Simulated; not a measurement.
Base system: CaO in the rock salt structure (space group Fm-3m, No. 225).

```cif
data_CaO
_chemical_formula_sum 'Ca1 O1'
_space_group_name_H-M_alt 'P 1'
_space_group_IT_number 1
_cell_length_a 3.37086
_cell_length_b 3.37086
_cell_length_c 3.37086
_cell_angle_alpha 60.000
_cell_angle_beta 60.000
_cell_angle_gamma 60.000
loop_
_space_group_symop_operation_xyz
  'x, y, z'
loop_
_atom_site_label
_atom_site_type_symbol
_atom_site_fract_x
_atom_site_fract_y
_atom_site_fract_z
_atom_site_occupancy
Ca1 Ca 0.00000 0.00000 0.00000 1
O1 O 0.50000 0.50000 0.50000 1
```

Levels (PAW): PBEsol (420 eV, without spin-orbit coupling); HSE06 (420 eV, scalar-relativistic without spin-orbit coupling).

Its gap is 3.54 eV with PBEsol and 5.31 eV with HSE06.

Now apply this change: Sr takes the place of Ca on all its sites; the structure is relaxed again.

With PBEsol the gap becomes 3.20 eV.

If the HSE06 correction stayed the same, what would the HSE06 gap be, and what does the HSE06 run give?

A rigid correction of +1.77 eV gives 4.97 eV. The HSE06 run gives 4.79 eV, so the correction itself changes by -0.18 eV.

Single points use the geometry relaxed with PBEsol. The hybrid gap comes from the SCF mesh plus the semilocal run's edge points and a few special points and is an upper bound. No phonon test of stability was made.
